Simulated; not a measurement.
**A computed series for AlRu: pressure series**

Take AlRu in the CsCl type structure (space group Pm-3m, No. 221; a = 2.976 Å) as the base.

Cell and atoms are relaxed at each pressure.

Method: plane-wave PAW DFT at the PBEsol level (unnamed code 420 eV), no spin-orbit coupling.

| change | shortest interatomic distance | density |
|---|---|---|
| base | 4.871 bohr | 8.06 g/cm³ |
| pressure −2 GPa | [?] | 7.99 g/cm³ |
| pressure −1 GPa | 4.878 bohr | 8.03 g/cm³ |
| pressure 0.9 GPa | 4.864 bohr | [?] |
| pressure 2.1 GPa | [?] | 8.14 g/cm³ |
| pressure 4.5 GPa | 4.839 bohr | 8.22 g/cm³ |
| pressure 9 GPa | 4.810 bohr | 8.37 g/cm³ |
| pressure 15 GPa | 4.775 bohr | 8.56 g/cm³ |
| pressure 22.5 GPa | 4.735 bohr | 8.78 g/cm³ |
| pressure 30 GPa | [?] | 8.98 g/cm³ |

What belongs in the blanks?


- pressure −2 GPa, shortest interatomic distance: 4.886 bohr
- pressure 0.9 GPa, density: 8.10 g/cm³
- pressure 2.1 GPa, shortest interatomic distance: 4.856 bohr
- pressure 30 GPa, shortest interatomic distance: 4.699 bohr

Load acts through the strain it causes; cell and atoms are relaxed under it. No phonon test of stability was made. No other phases were tried under pressure. All final runs are without spin polarisation.
